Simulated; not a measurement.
Results of revPBE (PAW) for spinel HgCr2O4.

Settings: plane-wave cutoff 520 eV, 8×8×8 k mesh, Fermi–Dirac smearing 0.01 eV, spin-polarised with parallel moments, scalar-relativistic PAW data made under PBE.

Computed points:

| V (Å³/atom) | E − E_lowest (meV/atom) |
|---|---|
| 11.810 | 9.78 |
| 12.056 | 2.35 |
| 12.302 | 0.00 |
| 12.548 | 2.18 |
| 12.794 | 8.40 |

### Question
What bulk modulus B0 and pressure derivative B′ does a third-order Birch–Murnaghan fit give?

### Answer
V0 = 12.302 Å³/atom, B0 = 147 GPa, B′ = 4.7 (fit to the energies at full precision).

Note: the magnetic order was assumed, not searched for or taken from measurement; the volume lies 7 % above that of the published cell; functionals without U or exact exchange can leave correlated insulators metallic, so the missing gap need not be real.

Spin–orbit coupling is not included; it can open a gap where bands touch, and shift volumes and moduli.

Computed values are for the static lattice.
